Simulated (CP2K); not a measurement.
# A self-consistent single point of BiP₂O₇ (P-1, 20 atoms in the cell) with CP2K

Method of the run: PBEsol, GPW, DZVP-MOLOPT-SR-GTH basis, GTH-PBE potentials (GTH_POTENTIALS) in CP2K.

Input:

```
&GLOBAL
  PROJECT calc
  RUN_TYPE ENERGY_FORCE
  PRINT_LEVEL LOW
&END GLOBAL
&FORCE_EVAL
  METHOD Quickstep
  STRESS_TENSOR ANALYTICAL
  &DFT
    BASIS_SET_FILE_NAME BASIS_MOLOPT
    POTENTIAL_FILE_NAME GTH_POTENTIALS
    &QS
      METHOD GPW
      EPS_DEFAULT 1E-10
    &END QS
    &MGRID
      CUTOFF 450
      REL_CUTOFF 40
      NGRIDS 5
    &END MGRID
    &SCF
      SCF_GUESS ATOMIC
      EPS_SCF 1E-7
      MAX_SCF 100
      ADDED_MOS 19
      &DIAGONALIZATION
        ALGORITHM STANDARD
      &END DIAGONALIZATION
      &MIXING
        METHOD BROYDEN_MIXING
        ALPHA 0.3
        NBUFFER 12
      &END MIXING
      &SMEAR ON
        METHOD FERMI_DIRAC
        ELECTRONIC_TEMPERATURE [K] 1160.45
      &END SMEAR
    &END SCF
    &KPOINTS
      SCHEME MACDONALD 3 3 3 0.1666666667 0.1666666667 0.1666666667
    &END KPOINTS
    &XC
      &XC_FUNCTIONAL
        &PBE
          PARAMETRIZATION PBESOL
        &END PBE
      &END XC_FUNCTIONAL
    &END XC
    &PRINT
      &MO
        EIGENVALUES T
        OCCUPATION_NUMBERS T
        NDIGITS 8
        FILENAME mo
        &EACH
          QS_SCF 0
        &END EACH
        ADD_LAST NUMERIC
      &END MO
      &MULLIKEN OFF
      &END MULLIKEN
    &END PRINT
  &END DFT
  &SUBSYS
    &CELL
      A 6.98788000 0.00000000 0.00000000
      B 0.63673600 6.97564000 0.00000000
      C 0.14613900 2.99279800 6.77466800
      PERIODIC XYZ
    &END CELL
    &COORD
      SCALED
      Bi       0.32847000     0.89784000     0.22970000
      Bi       0.67153000     0.10216000     0.77030000
      P        0.61398000     0.66164000     0.65453000
      P        0.38602000     0.33836000     0.34547000
      P        0.84098000     0.78182000     0.26495000
      P        0.15902000     0.21818000     0.73505000
      O        0.39039000     0.57171000     0.22013000
      O        0.60961000     0.42829000     0.77987000
      O        0.08083000     0.38679000     0.80210000
      O        0.91917000     0.61321000     0.19790000
      O        0.00068000     0.07693000     0.73772000
      O        0.99932000     0.92307000     0.26228000
      O        0.77216000     0.67875000     0.48748000
      O        0.22784000     0.32125000     0.51252000
      O        0.68013000     0.77489000     0.77717000
      O        0.31987000     0.22511000     0.22283000
      O        0.66236000     0.91970000     0.14045000
      O        0.33764000     0.08030000     0.85955000
      O        0.42056000     0.76380000     0.54600000
      O        0.57944000     0.23620000     0.45400000
    &END COORD
    &KIND Bi
      BASIS_SET DZVP-MOLOPT-SR-GTH-q5
      POTENTIAL GTH-PBE-q5
    &END KIND
    &KIND P
      BASIS_SET DZVP-MOLOPT-SR-GTH-q5
      POTENTIAL GTH-PBE-q5
    &END KIND
    &KIND O
      BASIS_SET DZVP-MOLOPT-SR-GTH-q6
      POTENTIAL GTH-PBE-q6
    &END KIND
  &END SUBSYS
  &PRINT
    &FORCES ON
    &END FORCES
    &STRESS_TENSOR ON
    &END STRESS_TENSOR
  &END PRINT
&END FORCE_EVAL
```

The program printed (abridged):

```
 GLOBAL| Method name                                                        CP2K
 GLOBAL| Project name                                                       calc
 GLOBAL| Run type                                                   ENERGY_FORCE

 TOTAL NUMBERS AND MAXIMUM NUMBERS

  Total number of            - Atomic kinds:                                   3
                             - Atoms:                                         20
                             - Shell sets:                                    20
                             - Shells:                                       100
                             - Primitive Cartesian functions:                 96
                             - Cartesian basis functions:                    280
                             - Spherical basis functions:                    260

  Maximum angular momentum of- Orbital basis functions:                        2
                             - Local part of the GTH pseudopotential:          2
                             - Non-local part of the GTH pseudopotential:      4

 SCF PARAMETERS         Density guess:                                    ATOMIC
                        max_scf:                                             100
                        max_diis:                                              4
                        eps_scf:                                        1.00E-07
                        eps_diis:                                       1.00E-01
                        eps_eigval:                                     1.00E-05
                        level_shift [a.u.]:                             0.000000
                        added MOs                                        19    0
                        Mixing method:                            BROYDEN_MIXING
                                                charge density mixing in g-space
                        Smear method:                                FERMI_DIRAC
                        Electronic temperature [K]:                       1160.5
                        Electronic temperature [a.u.]:                  3.67E-03
                        Accuracy threshold:                             1.00E-10
                        No outer SCF

 Extrapolation method: initial_guess

 Number of electrons:                                                        114
 Number of occupied orbitals:                                                 57
 Number of molecular orbitals:                                                76

 Number of orbital functions:                                                260
 Number of independent orbital functions:                                    260

 SCF WAVEFUNCTION OPTIMIZATION

  Step     Update method      Time    Convergence         Total energy    Change
     1 NoMix/Diag. 0.30E+00      -     1.24511708      -262.1111343074 -2.62E+02
     2 Broy./Diag. 0.30E+00      -     0.52832245      -244.8273064220  1.73E+01
     3 Broy./Diag. 0.30E+00      -     0.17078393      -259.6570408971 -1.48E+01
     4 Broy./Diag. 0.30E+00      -     0.24089814      -263.0332504123 -3.38E+00
     5 Broy./Diag. 0.30E+00      -     0.19106919      -262.0640161202  9.69E-01
     6 Broy./Diag. 0.30E+00      -     0.08686306      -261.5288832709  5.35E-01
     7 Broy./Diag. 0.30E+00      -     0.00432396      -261.3205184182  2.08E-01
     8 Broy./Diag. 0.30E+00      -     0.01115710      -261.3025747171  1.79E-02
     9 Broy./Diag. 0.30E+00      -     0.00747145      -261.2967323513  5.84E-03
    10 Broy./Diag. 0.30E+00      -     0.00056342      -261.3045803934 -7.85E-03
    11 Broy./Diag. 0.30E+00      -     0.00168324      -261.3138162366 -9.24E-03
    12 Broy./Diag. 0.30E+00      -     0.00182909      -261.3157224510 -1.91E-03
    13 Broy./Diag. 0.30E+00      -     0.00146819      -261.3154338420  2.89E-04
    14 Broy./Diag. 0.30E+00      -     0.00029691      -261.3139298208  1.50E-03
    15 Broy./Diag. 0.30E+00      -     0.00006699      -261.3133967222  5.33E-04
    16 Broy./Diag. 0.30E+00      -     0.00001450      -261.3131117965  2.85E-04
    17 Broy./Diag. 0.30E+00      -     0.00000098      -261.3130867498  2.50E-05
    18 Broy./Diag. 0.30E+00      -     0.00000181      -261.3130913606 -4.61E-06
    19 Broy./Diag. 0.30E+00      -     0.00000076      -261.3130956818 -4.32E-06
    20 Broy./Diag. 0.30E+00      -     0.00000038      -261.3130945740  1.11E-06
    21 Broy./Diag. 0.30E+00      -     0.00000016      -261.3130937109  8.63E-07
    22 Broy./Diag. 0.30E+00      -     0.00000005      -261.3130936708  4.01E-08

  *** SCF run converged in    22 steps ***

  Electronic density on regular grids:       -113.9999999867        0.0000000133
  Core density on regular grids:              113.9999999915       -0.0000000085
  Total charge density on r-space grids:        0.0000000048
  Total charge density g-space grids:           0.0000000048

  Overlap energy of the core charge distribution:               0.00000063167334
  Self energy of the core charge distribution:               -670.28395820826370
  Core Hamiltonian energy:                                    185.56775867484478
  Hartree energy:                                             281.73212838795524
  Exchange-correlation energy:                                -58.31559283031515
  Electronic entropic energy:                                  -0.01343032712368
  Fermi energy:                                                 0.01508386621440

  Total energy:                                              -261.31309367080343
  Total energy (extrapolated to T->0):                       -261.30637850724156

 ENERGY| Total FORCE_EVAL ( QS ) energy [hartree]           -261.313093637810823

 FORCES| Atomic forces [hartree/bohr]
 FORCES|   Atom     x               y               z               |f|
 FORCES|      1 -3.27853143E-03 -1.77927508E-03 -3.71572525E-03   5.26509281E-03
 FORCES|      2  3.27853348E-03  1.77927154E-03  3.71572631E-03   5.26509364E-03
 FORCES|      3 -3.83949626E-03  2.71303507E-03 -1.57657448E-03   4.95861654E-03
 FORCES|      4  3.83949598E-03 -2.71303504E-03  1.57657382E-03   4.95861609E-03
 FORCES|      5  1.31148568E-02 -1.24673351E-02 -7.87150430E-03   1.97330812E-02
 FORCES|      6 -1.31148559E-02  1.24673375E-02  7.87150396E-03   1.97330820E-02
 FORCES|      7  4.77871333E-05 -2.58354328E-03 -3.00640469E-03   3.96427151E-03
 FORCES|      8 -4.77869100E-05  2.58355074E-03  3.00640322E-03   3.96427526E-03
 FORCES|      9  1.57487945E-03 -2.41690459E-03 -3.23653732E-03   4.33553306E-03
 FORCES|     10 -1.57487852E-03  2.41690403E-03  3.23653718E-03   4.33553231E-03
 FORCES|     11  4.28742700E-03 -5.77736707E-03  3.26557992E-04   7.20184981E-03
 FORCES|     12 -4.28742998E-03  5.77736733E-03 -3.26558850E-04   7.20185183E-03
 FORCES|     13  2.20547271E-03 -3.19675533E-03  6.63514473E-03   7.68820526E-03
 FORCES|     14 -2.20547301E-03  3.19675512E-03 -6.63514383E-03   7.68820448E-03
 FORCES|     15  7.38965384E-04 -5.00110803E-03  1.28878232E-03   5.21709797E-03
 FORCES|     16 -7.38967149E-04  5.00110170E-03 -1.28878426E-03   5.21709263E-03
 FORCES|     17 -3.89803475E-03  4.94910613E-03 -2.68360828E-03   6.84763315E-03
 FORCES|     18  3.89803431E-03 -4.94910438E-03  2.68360822E-03   6.84763162E-03
 FORCES|     19  4.05075972E-04  2.24635839E-03  2.50665337E-03   3.39020998E-03
 FORCES|     20 -4.05074226E-04 -2.24635962E-03 -2.50664980E-03   3.39020794E-03
 FORCES| Sum     1.75152323E-11  5.33848157E-11  7.32954504E-11
 FORCES| Total atomic force                                       9.23522873E-11

 STRESS| Analytical stress tensor [bar]
 STRESS|                        x                   y                   z
 STRESS|      x        9.99939091131E+03  -6.84614102769E+02  -1.12782999020E+03
 STRESS|      y       -6.84614102769E+02   9.61378646243E+03  -3.33579152201E+03
 STRESS|      z       -1.12782999020E+03  -3.33579152201E+03   1.48931272311E+04
 STRESS| 1/3 Trace                                             1.15021015349E+04
```

The run converged in 22 iterations.

The starting cell comes from a database of computed structures (which also holds hypothetical and non-ambient phases and stackings), without a prior relaxation at this level. Values carry the incompleteness of an atom-centred basis. The potentials were made for another functional than the one used. Forces in this geometry exceed 1 eV/Å. The run was made without spin polarisation, although each formula unit holds an odd number of electrons (formally Bi⁴⁺, 6s¹). A magnetic state, which may lie lower and open a gap, was not tried, nor was a charge-ordered structure with Bi³⁺ and Bi⁵⁺. The run gives no clean gap (levels at the Fermi energy touch, overlap or are partly filled at this smearing), which alone does not show that the compound is a metal.

Cost on one core of a shared machine: roughly 2 min.
